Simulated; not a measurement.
## How far a parabola holds: energy against volume of CsCl-type FeAl

CsCl-type FeAl, treated with r²SCAN (plane waves, PAW). Numerical settings: plane-wave cutoff 560 eV, 18×18×18 k mesh, Fermi–Dirac smearing 0.05 eV, no spin polarisation, scalar-relativistic PAW data made under PBE. The cell has no free parameter but its volume, all volumes share cutoff and mesh, and the runs aren't spin-polarised. Energies are free energies at the run's smearing, counted from the lowest row; static lattice.

| V (Å³/atom) | E (meV/atom) |
|---|---|
| 11.030 | 12.01 |
| 11.259 | 2.88 |
| 11.489 | 0.00 |
| 11.719 | 2.77 |
| 11.949 | 10.62 |
| 12.178 | ? |

Q: Using a parabola, estimate the missing E at V = 12.178 from the other rows, showing the fit.

A: With u = V - 11.49, the rows have u = -0.46000, -0.23100, -0.00100, 0.22900, 0.45900. Least squares gives E = -0.008 - 1.193·u + 53.617·u². Residuals (row less fit): 0.124, -0.249, 0.007, 0.239, -0.120; standard error 0.273 (degrees of freedom: 2). The fitted curve has its minimum at V = 11.5, where E = -0.01. Its curvature is d²E/dV² = 2 × 53.617 meV/Å⁶, so B = V0·d²E/dV² × 0.1602 = 198 GPa. At the withheld row, u = 0.68800, so E = -0.008 - 1.193 × 0.68800 + 53.617 × 0.68800² = 24.551 meV/atom. The calculation gives 23.06 meV/atom, 1.491 meV/atom below the prediction (6.5 % of the range of E in the table). The row lies outside the fitted rows, so this is an extrapolation. From the scatter of the fitted rows alone, a prediction at this place has a standard error of 0.645 meV/atom, so the miss is 2.3 times that.

The residuals are curvature that a parabola lacks, not noise. A solid that stiffens under compression and softens on expansion lies above the parabola at the compressed end and under it at the expanded end, as this row does. A third-order Birch-Murnaghan fit to the whole scan has B0 = 197 GPa. Only scans are tabulated whose curvature falls smoothly with volume, and where the parabola meets the shown rows within 5 % of their range and misses the end by 0.1 meV or more.

Measured, for comparison: bulk modulus 152 GPa (room temperature, no zero-point or thermal correction; as tabulated in Yamada et al. (2019), arXiv:1910.09660). Computed less measured: bulk modulus +30 %. This is for the non-magnetic state. With spin polarisation, semilocal functionals make CsCl-type FeAl ferromagnetic, though no magnetic order is measured, so the difference isn't r²SCAN's miss for its own ground state.

The program is a quantum-chemistry and plane-wave code.
